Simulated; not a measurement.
**Band gap of Al4C3 (R-3m, No. 166) at several levels of theory**

No measured value is used here.

```
level (code)                       value (eV)  cell (Å³/atom)
---------------------  ----------------------  --------------
LDA                              [?]           11.20
PBEsol               1.25 (indirect)           11.48
r²SCAN               1.71 (indirect)           11.46
r²SCAN-D4                       1.70           11.37
HSE06                2.16 (indirect)           11.41
PBE0                             [?]           11.40
Hartree–Fock         8.33 (indirect)           11.54
G0W0@PBEsol   2.40 ± 0.03 (indirect)           11.42
```

**Question.** Fill in the missing entries.

**Answer.** 
- LDA, value (eV): 1.31 (indirect)
- PBE0, value (eV): 2.86 (indirect)

Computed values are for a static lattice.  A ± on a computed value is a rough bar: the spread of its extrapolation, a floor set from checks against published values, or a statistical error. r²SCAN-D4: the gap is read on the k mesh or supercell of the run alone and can be too large. Values are at the level's own relaxed cell; G0W0@PBEsol at the measured cell. Cutoffs and k meshes differ between the levels. The program's density-functional and Hartree–Fock values are scalar-relativistic unless marked +SOC, with PAW data made under PBE.
